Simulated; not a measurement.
Start from Ag₂S in the anti-fluorite structure (space group Fm-3m, No. 225; a = 6.2363 Å; a model cell, its experimental status unchecked).

(Cell as relaxed with PBE.)

Levels (PAW, earlier PAW set): PBE (420 eV, no SOC); PBEsol (420 eV, scalar-relativistic without spin-orbit coupling).

Each level relaxes its own structure.

```tsv
base	PBE	PBEsol
volume per atom	20.21 Å³	18.82 Å³
lattice parameter a	6.236 Å	6.090 Å
band gap	zero	zero
```

The change: cell and atoms relaxed at a pressure of 30 GPa.

| quantity | PBE | PBEsol |
|---|---|---|
| shortest interatomic distance | 2.488 Å | … |
| band gap | zero | … |

### Question
What does PBEsol give?

### Answer

- shortest interatomic distance, PBEsol: 2.458 Å
- band gap, PBEsol: zero

PBE's shortest interatomic distance lies 0.030 Å above PBEsol's (1.2 %); the two agree on the band gap. Neither level is exact; PBEsol is the comparison here, not a measurement.

Load acts through the strain it causes; cell and atoms are relaxed under it. Stability against distortions was not tested. Competing high-pressure phases were not computed. The final runs are not spin-polarised. This is not the structure that Ag2S has at room temperature and ambient pressure. A zero or small gap of Ag2S can be the functional's error rather than a property of the material.
